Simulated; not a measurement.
**Response to strain in Mg2Ge**

The parent structure is Mg$_{2}$Ge in the anti-fluorite structure (space group Fm-3m, No. 225).

```
Mg2Ge
1.0
    0.00000     3.21058     3.21058
    3.21058     0.00000     3.21058
    3.21058     3.21058     0.00000
Ge Mg
1 2
Direct
  0.00000   0.00000   0.00000
  0.25000   0.25000   0.25000
  0.75000   0.75000   0.75000
```

Cartesian axes are those of the cell as printed.

Strains are applied to the cell and any free atomic positions relax; under biaxial strain the out-of-plane vector relaxes too; under stress the whole cell relaxes.

Calculations: PBE, scalar-relativistic without spin-orbit coupling, earlier PAW set.

Notes on the quantities. energy relative to the base: free energy F.

```csv
change,volume per atom,band gap,energy relative to the base,space group
base,22.06 Å³,0.17 eV,0 meV/atom,Fm-3m (No. 225)
"biaxial strain +0.69 %, plane normal [001], relaxed out of plane",22.31 Å³,0.12 eV,+0.8 meV/atom,I4/mmm (No. 139)
isotropic strain −5.76 %,18.47 Å³,zero,+123 meV/atom,Fm-3m (No. 225)
isotropic strain −3.12 %,20.06 Å³,0.08 eV,+33 meV/atom,Fm-3m (No. 225)
isotropic strain −0.76 %,21.56 Å³,[?],[?],Fm-3m (No. 225)
uniaxial strain ε_zz = +0.44 %,22.16 Å³,0.16 eV,+0.1 meV/atom,I4/mmm (No. 139)
"uniaxial stress, 8 GPa tension along x",23.58 Å³,zero,+54 meV/atom,I4/mmm (No. 139)
"uniaxial stress, 5 GPa tension along z",22.90 Å³,zero,+19 meV/atom,I4/mmm (No. 139)
"uniaxial stress, 3 GPa tension along z",22.54 Å³,0.08 eV,+6.5 meV/atom,I4/mmm (No. 139)
"uniaxial stress, 1 GPa tension along z",22.22 Å³,0.14 eV,+0.7 meV/atom,I4/mmm (No. 139)
```

**Question.** What belongs in the blanks?

**Answer.** 
- isotropic strain −0.76 %, band gap: 0.15 eV
- isotropic strain −0.76 %, energy relative to the base: +1.8 meV/atom

A case with no gap was solved on a k-mesh chosen for an insulator, which is coarse for it. Stability under load was not tested beyond the relaxation. The final runs are not spin-polarised. Gaps under 0.05 eV, about the width of the smearing, are given as zero. A zero or small gap of Mg2Ge can be the functional's error rather than a property of the material.
